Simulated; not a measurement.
**CsPbCl3, response to strain**

Consider CsPbCl$_{3}$ in the cubic perovskite structure (space group Pm-3m, No. 221; a = 5.6188 Å). Axes: x, y, z lie along the cube axes.

The cell is stretched along z with its x and y edges held fixed, and any free atomic positions relax.

Method: PBEsol (PAW, spin-orbit coupling left out).

Notes on the quantities. energy relative to the base: free energy F.

| change | volume per atom | hole mass | electron mass | band gap | energy relative to the base |
|---|---|---|---|---|---|
| base | 35.48 Å³ | 0.17 mₑ (at R) | – | 1.83 eV | 0 meV/atom |
| uniaxial strain ε_zz = +0.60 % | 35.69 Å³ | – | 0.11 mₑ along z, 0.83 mₑ across (at R) | 1.83 eV | +0.2 meV/atom |
| uniaxial strain ε_zz = +1.20 % | 35.90 Å³ | 0.19 mₑ along z, 0.18 mₑ across (at R) | 0.11 mₑ along z, 0.83 mₑ across (at R) | 1.83 eV | +0.9 meV/atom |
| uniaxial strain ε_zz = +1.80 % | 36.12 Å³ | 0.20 mₑ along z, 0.18 mₑ across (at R) | 0.11 mₑ along z, 0.83 mₑ across (at R) | 1.82 eV | +2.0 meV/atom |
| uniaxial strain ε_zz = +2.40 % | 36.33 Å³ | 0.21 mₑ along z, 0.18 mₑ across (at R) | 0.11 mₑ along z, 0.84 mₑ across (at R) | 1.82 eV | +3.4 meV/atom |
| uniaxial strain ε_zz = +3.00 % | 36.54 Å³ | 0.22 mₑ along z, 0.18 mₑ across (at R) | 0.11 mₑ along z, 0.84 mₑ across (at R) | 1.81 eV | +5.2 meV/atom |

Spin-orbit coupling, left out here, splits the Pb 6p states at the conduction-band edge and lowers the gap strongly. It also mixes these p states, so the strong anisotropy of the electron mass at small strain is a feature of the scalar runs, not of the real material. Effective masses come from finite differences of ±0.01 Å⁻¹. Whether these cells are dynamically stable was not tested. Many cubic perovskites are stable only at high temperature; tilts and polar distortions were not tested. This is not the structure that CsPbCl3 has at room temperature and ambient pressure.
